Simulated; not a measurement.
Mg2Sn under a change: isotropic strain +3.00 %

Start from Mg$_{2}$Sn (space group Fm-3m, No. 225; a = 6.747 Å; relaxed with 0.1 eV smearing).

One thing is altered: every lattice vector is stretched by 3.00 %; the atoms relax in the strained cell.

All numbers come from an electronic-structure code, PBEsol, PAW, cutoff 420 eV, spin-orbit coupling left out. k-mesh 15×15×15 (Γ-centred); smearing 0.1 eV (Fermi–Dirac).

| quantity | base | changed | shift |
|---|---|---|---|
| volume per atom | 25.60 Å³ | 27.97 Å³ | +2.37 Å³ |
| space group | Fm-3m (No. 225) | Fm-3m (No. 225) | – |
| shortest interatomic distance | 2.922 Å | 3.009 Å | +0.0876 Å |
| energy relative to the base (free energy F) | 0 meV/atom | +26 meV/atom | +26 meV/atom |
| band gap | zero | zero | – |

Whether these cells are dynamically stable was not tested.
